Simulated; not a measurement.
Start of a relaxation of zinc blende CdTe, (110) cell, strained to CdSe (held in plane at the lattice of CdSe):

```xyz
4
Lattice="4.3817 0.0000 0.0000 0.0000 6.1948 0.0000 0.0000 0.0000 4.8735" Properties=species:S:1:pos:R:3 pbc="T T T"
Cd     0.0000     0.0000     0.0000
Te     2.1908     1.5487     0.0000
Cd     2.1908     3.0974     2.4367
Te     0.0000     4.6461     2.4367
```

Computed with PBE (plane waves to 420 eV, PAW). Scalar-relativistic, without spin–orbit coupling. Its k-point mesh 7×5×6, Fermi–Dirac width 0.01 eV.

Held fixed: cell quantities a, b, angles; free forces relaxed under 0.01 eV/Å.

### Question
What does it relax into, and how much energy is released?

### Answer
The energy falls by 0.142 eV, and the end has space group Imm2, which the start had and the run cannot lower.

```xyz
4
Lattice="4.3817 0.0000 0.0000 0.0000 6.1948 0.0000 0.0000 0.0000 4.9830" Properties=species:S:1:pos:R:3 pbc="T T T"
Cd     0.0000    -0.0930     0.0000
Te     2.1908     1.6417     0.0000
Cd     2.1908     3.0044     2.4915
Te     0.0000     4.7391     2.4915
```
